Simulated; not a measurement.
Consider the following.

```yaml
crystal:
  lattice:
    - [3.90693, 0.00000, 0.00000]
    - [-1.95346, 3.38350, 0.00000]
    - [0.00000, 0.00000, 6.43319]
  atoms:
    - { symbol: Ga, position: [0.33333, 0.66667, 0.00033] }
    - { symbol: Ga, position: [0.66667, 0.33333, 0.50033] }
    - { symbol: P, position: [0.33333, 0.66667, 0.37467] }
    - { symbol: P, position: [0.66667, 0.33333, 0.87467] }
```

Computed with r2SCAN with spin-orbit coupling, rigid bands (plane waves, PAW). Condition of this run: hydrostatic pressure of -4.2 GPa (compression positive) (the target of the relaxation). Geometry: cell and atoms relaxed with PBEsol, then loaded as said.

Problem. What conductivity effective mass do dilute holes have at 300 K?

Solution. 0.61 (x), 0.61 (y), 0.96 (z) mₑ.

Problem. Predict the electron conductivity mass (n e² τ/σ) at 300 K, by direction if it differs.

Solution. 0.139 (x), 0.139 (y), 1.01 (z) mₑ.

Problem. And the band gap?

Solution. 1.56 eV at this level; semilocal functionals usually fall short of the measured gap.

Rigid bands, one relaxation time for all states, no polarons. Geometry: cell and atoms relaxed with PBEsol.

GaP under load (space group P6_3mc) is not the form stable at room temperature and pressure; it is a metastable, high-pressure, high- or low-temperature or hypothetical form.
